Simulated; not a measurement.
Consider this model of amorphous B32N32H10. The frame is taken from the quench, at a set temperature of 300 K (mean kinetic temperature of the stretch 402 K), run with the CHGNet potential and a short-range wall. N atoms were pushed apart under 1.9 Å during the dynamics, to hinder bonds among them. The volume is set by the preparation, not predicted. It is a model cell: composition and starting density were chosen by hand, and all elements were melted together. Formal charges leave 10 electrons over. Levels lie close to the Fermi energy in this frame, and no moments were tried. The stretch lasted under a few ps.

```yaml
crystal:
  lattice:
    - [8.91782, 0.00000, 0.00000]
    - [0.00000, 8.91782, 0.00000]
    - [0.00000, 0.00000, 8.91782]
  atoms:
    - { symbol: B, position: [0.40203, 0.94767, 0.56427] }
    - { symbol: B, position: [0.54990, 0.30924, 0.02019] }
    - { symbol: B, position: [0.14499, 0.27191, 0.75613] }
    - { symbol: B, position: [0.49134, 0.28436, 0.28543] }
    - { symbol: B, position: [0.65870, 0.78025, 0.02297] }
    - { symbol: B, position: [0.29053, 0.07971, 0.64237] }
    - { symbol: B, position: [0.46071, 0.80119, 0.17062] }
    - { symbol: B, position: [0.96051, 0.57598, 0.06286] }
    - { symbol: B, position: [0.20944, 0.20885, 0.23397] }
    - { symbol: B, position: [0.22463, 0.53663, 0.83776] }
    - { symbol: B, position: [0.46194, 0.60471, 0.98815] }
    - { symbol: B, position: [0.48399, 0.41880, 0.78467] }
    - { symbol: B, position: [0.42545, 0.07924, 0.14192] }
    - { symbol: B, position: [0.02414, 0.73594, 0.36025] }
    - { symbol: B, position: [0.00134, 0.40498, 0.94751] }
    - { symbol: B, position: [0.61937, 0.04732, 0.94747] }
    - { symbol: B, position: [0.74023, 0.82017, 0.29459] }
    - { symbol: B, position: [0.51584, 0.24759, 0.54522] }
    - { symbol: B, position: [0.21743, 0.66912, 0.16495] }
    - { symbol: B, position: [0.48270, 0.53334, 0.23919] }
    - { symbol: B, position: [0.44878, 0.54416, 0.53975] }
    - { symbol: B, position: [0.08835, 0.17093, 0.47576] }
    - { symbol: B, position: [0.29594, 0.74874, 0.43506] }
    - { symbol: B, position: [0.06427, 0.28179, 0.04165] }
    - { symbol: B, position: [0.24344, 0.75514, 0.69168] }
    - { symbol: B, position: [0.07055, 0.75602, 0.92419] }
    - { symbol: B, position: [0.83394, 0.76573, 0.55889] }
    - { symbol: B, position: [0.91792, 0.99512, 0.32791] }
    - { symbol: B, position: [0.71479, 0.50181, 0.93372] }
    - { symbol: B, position: [0.54964, 0.73876, 0.42528] }
    - { symbol: B, position: [0.89635, 0.04245, 0.61181] }
    - { symbol: B, position: [0.85604, 0.88944, 0.81890] }
    - { symbol: N, position: [0.63031, 0.81883, 0.17970] }
    - { symbol: N, position: [0.62392, 0.63579, 0.97535] }
    - { symbol: N, position: [0.43643, 0.10193, 0.59167] }
    - { symbol: N, position: [0.11940, 0.27196, 0.35560] }
    - { symbol: N, position: [0.84674, 0.89393, 0.66539] }
    - { symbol: N, position: [0.97739, 0.87960, 0.91920] }
    - { symbol: N, position: [0.36315, 0.17563, 0.25828] }
    - { symbol: N, position: [0.86742, 0.17628, 0.69393] }
    - { symbol: N, position: [0.51831, 0.57602, 0.39446] }
    - { symbol: N, position: [0.18695, 0.71948, 0.31675] }
    - { symbol: N, position: [0.38587, 0.50576, 0.88323] }
    - { symbol: N, position: [0.17737, 0.68865, 0.81956] }
    - { symbol: N, position: [0.47370, 0.39862, 0.62692] }
    - { symbol: N, position: [0.54131, 0.14482, 0.03386] }
    - { symbol: N, position: [0.42648, 0.84352, 0.43940] }
    - { symbol: N, position: [0.31053, 0.63925, 0.57979] }
    - { symbol: N, position: [0.95770, 0.05113, 0.46359] }
    - { symbol: N, position: [0.91510, 0.84275, 0.26666] }
    - { symbol: N, position: [0.51798, 0.39042, 0.15937] }
    - { symbol: N, position: [0.70011, 0.79324, 0.45371] }
    - { symbol: N, position: [0.95627, 0.67500, 0.49178] }
    - { symbol: N, position: [0.16667, 0.18017, 0.62492] }
    - { symbol: N, position: [0.14216, 0.16987, 0.09411] }
    - { symbol: N, position: [0.68677, 0.90013, 0.90300] }
    - { symbol: N, position: [0.39645, 0.64791, 0.13887] }
    - { symbol: N, position: [0.09035, 0.65516, 0.06413] }
    - { symbol: N, position: [0.28987, 0.91140, 0.67644] }
    - { symbol: N, position: [0.59619, 0.24925, 0.40675] }
    - { symbol: N, position: [0.37694, 0.92335, 0.11136] }
    - { symbol: N, position: [0.61300, 0.36423, 0.88345] }
    - { symbol: N, position: [0.87476, 0.50937, 0.95288] }
    - { symbol: N, position: [0.11419, 0.41541, 0.80659] }
    - { symbol: H, position: [0.82842, 0.17749, 0.79558] }
    - { symbol: H, position: [0.23499, 0.54625, 0.58320] }
    - { symbol: H, position: [0.84651, 0.26997, 0.63970] }
    - { symbol: H, position: [0.02273, 0.31351, 0.30886] }
    - { symbol: H, position: [0.63119, 0.87336, 0.80969] }
    - { symbol: H, position: [0.26117, 0.91540, 0.10907] }
    - { symbol: H, position: [0.68710, 0.31799, 0.41044] }
    - { symbol: H, position: [0.99656, 0.57244, 0.52959] }
    - { symbol: H, position: [0.93846, 0.84295, 0.15569] }
    - { symbol: H, position: [0.99987, 0.97523, 0.98041] }
```

Calculation: PBE, scalar-relativistic without spin-orbit coupling (plane waves to 420 eV, PAW). Sampling: the zone centre alone; Fermi-Dirac width 0.02 eV; no spin polarisation. One k-point is coarse where levels lie close to the Fermi energy, as here: forces can move by some tenths of an eV/Å on a denser mesh.

Question: What static pressure (without the ions' kinetic part) does the frame have on this sampling and cutoff?

Answer: 28.5 kbar

Question: Give the DFT forces beside those of the CHGNet potential, and the mean absolute difference of the components.

Answer: 
| atom | Fx | Fy | Fz | Fx CHGNet | Fy CHGNet | Fz CHGNet |
|---|---|---|---|---|---|---|
| B1 | 2.27 | -1.54 | -1.55 | 0.99 | -0.96 | -0.59 |
| B2 | 0.93 | 0.51 | 0.98 | 0.26 | -0.20 | 0.26 |
| B3 | -0.67 | 0.05 | -1.59 | -0.39 | 0.02 | -0.54 |
| B4 | -0.30 | -1.72 | -0.24 | -0.22 | -0.93 | 0.02 |
| B5 | 0.93 | 0.56 | 0.51 | 0.41 | 0.34 | 0.35 |
| B6 | -2.29 | -0.28 | 2.11 | -1.00 | -0.44 | 1.13 |
| B7 | 1.26 | 1.41 | -1.39 | 0.41 | 1.10 | -0.33 |
| B8 | -1.07 | -1.75 | 0.84 | -0.50 | -0.07 | 0.65 |
| B9 | -0.38 | -0.19 | 0.19 | -0.23 | 0.10 | 0.23 |
| B10 | 0.52 | -2.05 | 0.77 | 0.50 | -0.53 | 0.57 |
| B11 | 0.87 | -0.60 | -0.41 | 0.03 | -0.92 | -1.07 |
| B12 | 1.16 | -0.22 | 2.37 | 0.60 | -0.11 | 1.05 |
| B13 | -0.10 | 0.00 | -0.61 | -0.18 | -0.42 | -0.44 |
| B14 | -0.08 | -0.65 | -0.54 | 0.22 | -0.15 | -0.02 |
| B15 | -0.53 | 0.34 | -2.00 | -1.17 | 1.20 | -2.03 |
| B16 | 1.72 | 0.25 | -1.49 | 0.19 | 0.38 | -0.03 |
| B17 | -0.22 | -0.05 | 1.29 | -0.18 | -0.24 | 1.11 |
| B18 | -2.09 | -0.31 | 1.41 | -0.88 | -0.08 | 0.74 |
| B19 | 0.37 | 0.13 | 0.60 | 0.33 | -0.12 | 0.71 |
| B20 | -0.35 | -1.15 | -1.19 | 0.12 | -0.69 | -0.32 |
| B21 | 1.56 | -1.88 | 0.44 | 0.39 | -1.40 | 0.31 |
| B22 | -1.43 | -0.55 | 0.25 | -0.97 | 0.08 | 0.01 |
| B23 | -0.87 | -1.81 | 0.30 | -0.19 | -0.93 | 0.57 |
| B24 | -0.24 | -2.00 | -0.09 | 0.32 | -1.48 | 0.69 |
| B25 | 0.75 | 1.02 | 0.11 | 0.88 | 0.71 | 0.30 |
| B26 | 3.72 | -2.74 | 0.58 | 1.59 | -1.82 | 0.34 |
| B27 | -1.77 | 0.67 | -0.98 | -0.61 | 0.15 | -1.21 |
| B28 | -0.95 | 1.37 | -1.93 | 0.15 | 0.73 | 0.05 |
| B29 | -1.71 | 0.32 | -0.98 | -1.18 | -0.39 | -0.32 |
| B30 | 0.62 | 0.34 | 1.28 | 1.06 | 0.04 | 0.83 |
| B31 | -1.46 | -0.53 | 0.33 | -0.83 | -0.18 | 0.16 |
| B32 | -1.32 | -0.23 | 1.67 | -1.23 | 0.20 | 1.16 |
| N33 | 0.09 | 0.58 | 0.54 | 0.18 | 0.32 | -0.37 |
| N34 | -0.39 | -3.77 | -1.28 | -0.25 | -1.11 | -0.78 |
| N35 | 2.41 | 2.45 | -0.16 | 1.91 | 1.72 | -0.65 |
| N36 | -0.03 | 0.65 | 0.14 | -0.18 | 0.03 | 0.25 |
| N37 | 0.67 | -0.44 | -1.11 | 0.41 | -0.48 | -0.26 |
| N38 | -0.65 | 1.65 | 0.24 | -0.13 | 0.96 | 0.38 |
| N39 | 2.20 | -0.06 | -0.14 | 1.46 | -0.04 | -0.01 |
| N40 | 0.78 | -1.75 | -1.51 | 1.09 | -1.32 | -1.09 |
| N41 | -0.81 | 0.37 | -0.40 | -0.20 | -0.06 | -0.47 |
| N42 | -1.13 | -0.19 | 0.44 | -0.95 | -0.06 | 0.11 |
| N43 | -2.45 | 1.30 | -1.31 | -1.29 | 0.72 | -0.53 |
| N44 | -1.78 | 2.32 | -0.49 | -0.47 | 1.38 | -0.94 |
| N45 | 0.02 | -0.85 | -2.07 | -0.09 | -0.30 | -0.84 |
| N46 | -1.65 | -1.49 | 1.55 | -0.50 | -0.79 | 0.62 |
| N47 | -0.30 | -0.09 | 0.06 | -0.32 | 0.75 | -0.23 |
| N48 | -1.71 | 0.05 | -0.56 | -1.43 | -0.64 | -1.06 |
| N49 | 2.83 | 2.48 | 1.54 | 1.26 | 0.82 | -0.56 |
| N50 | 0.38 | -1.28 | 1.57 | -0.29 | -0.54 | 0.82 |
| N51 | 0.47 | -0.01 | 2.00 | 0.22 | 0.65 | 1.10 |
| N52 | 1.95 | -0.19 | -1.88 | 0.83 | -0.08 | -0.74 |
| N53 | 0.68 | -0.61 | 0.56 | 0.14 | 0.18 | 0.23 |
| N54 | -0.13 | 0.77 | 1.44 | -0.08 | 0.13 | 0.60 |
| N55 | 0.36 | -0.71 | 0.99 | -0.20 | -0.52 | -0.42 |
| N56 | 0.65 | 1.42 | 1.49 | 0.91 | 0.66 | 0.64 |
| N57 | -1.60 | 0.14 | 0.17 | -1.45 | 0.09 | 0.31 |
| N58 | 3.33 | 3.22 | 1.04 | 0.91 | 0.77 | 0.46 |
| N59 | 0.01 | 0.10 | -0.72 | -0.77 | -0.23 | -0.11 |
| N60 | -0.28 | 0.86 | -0.68 | -0.43 | 0.26 | -0.28 |
| N61 | -0.41 | 1.20 | 0.53 | 0.09 | 0.70 | 0.14 |
| N62 | 1.16 | 1.71 | -1.13 | 1.61 | 1.15 | -0.23 |
| N63 | -2.49 | -0.03 | -0.90 | 0.17 | -0.39 | -0.13 |
| N64 | 1.16 | 0.25 | -0.47 | 0.27 | -0.42 | 0.09 |
| H65 | -1.17 | 0.21 | 2.13 | -0.90 | -0.04 | 2.05 |
| H66 | 0.22 | 1.12 | -0.16 | 0.35 | 0.94 | 0.00 |
| H67 | -0.07 | 1.34 | -0.55 | -0.25 | 1.30 | -0.79 |
| H68 | -0.21 | -0.39 | -0.05 | 0.08 | -0.14 | 0.08 |
| H69 | -1.09 | -0.52 | -1.41 | -0.79 | -0.42 | -0.99 |
| H70 | 0.60 | 0.10 | -0.03 | 0.38 | 0.09 | 0.09 |
| H71 | 0.08 | 0.33 | -0.32 | 0.05 | 0.16 | -0.11 |
| H72 | -0.38 | 1.12 | 0.03 | -0.37 | 0.67 | 0.02 |
| H73 | -0.09 | -0.04 | -0.69 | 0.19 | 0.08 | -0.70 |
| H74 | -0.08 | -0.04 | 0.52 | 0.18 | 0.06 | 0.00 |
(forces in eV/Å)
Mean absolute difference 0.553 eV/Å against an r.m.s. DFT component of 1.21 eV/Å.
